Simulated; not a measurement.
Results of rVV10 (PAW) for MgO2H2 (P-3m1, No. 164).

Settings: plane-wave cutoff 520 eV, 12×12×8 k mesh (along the axes of the cell as run), Fermi–Dirac smearing 0.01 eV, scalar-relativistic PAW data made under PBE.

Shape and atoms are relaxed at each volume.

The direct gap at Γ against volume; x = 100 ln(V/8.183 Å³). One gap is withheld.

```tsv
V (Å³/atom)	x	gap (eV)
7.856	-4.08	?
8.019	-2.02	4.292
8.183	0.00	4.176
8.347	1.98	4.064
8.510	3.92	3.955
```

Task: Fit a straight line to the rows shown, give the volume deformation potential and predict the withheld gap.

Result: Means of the 4 rows: x̄ = 0.970, ȳ = 4.1218 eV. Σ(x − x̄)(y − ȳ) = -1.1119 and Σ(x − x̄)² = 19.604, so the slope is -0.0567 eV per unit of x, and dE_g/d ln V = -5.7 eV. At x = -4.08: 4.1218 + (-0.0567) × (-4.08 − (0.970)) = 4.408 eV. The run gives 4.414 eV, 0.006 eV above the line, as the curve bends the same way over all rows.

Note: the bulk modulus comes from volumes at which shape and atoms were relaxed.
